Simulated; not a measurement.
A 64-atom cell of Ga(P,As) started in the zinc blende structure, site fractions P 0.500, As 0.500, short-range order +0.21 among the nearest mixed sites of the first mixed sublattice (0 is random, a negative value favours unlike neighbours), space group P1 at the end. The mixed sublattice has 32 sites.

The mixing enthalpy is taken against the end members in the zinc blende type, relaxed in the same cell and mesh.

These are PBE (plane waves to 420 eV, PAW) values and carry that method's errors. No spin–orbit coupling; PBE gaps are too small against experiment. Its k-point mesh 2×2×2 shifted by 0.5, 0.5, 0.5, Fermi–Dirac width 0.01 eV.

```csv
cell,energy at zero smearing (eV)
GaP,-145265.855
GaAs,-276475.429
Ga2AsP,-210870.141
```

Problem. Work out the mixing enthalpy per mixed site and the interaction parameter Ω of a regular solution.

Solution. With x = 16/32 of the second end member, ΔH = [-210870.141 − 16/32 × (-145265.855) − 16/32 × (-276475.429)] / 32 = 15.7 meV against the separate end members. Ω = ΔH / x(1 − x) = 63 meV.
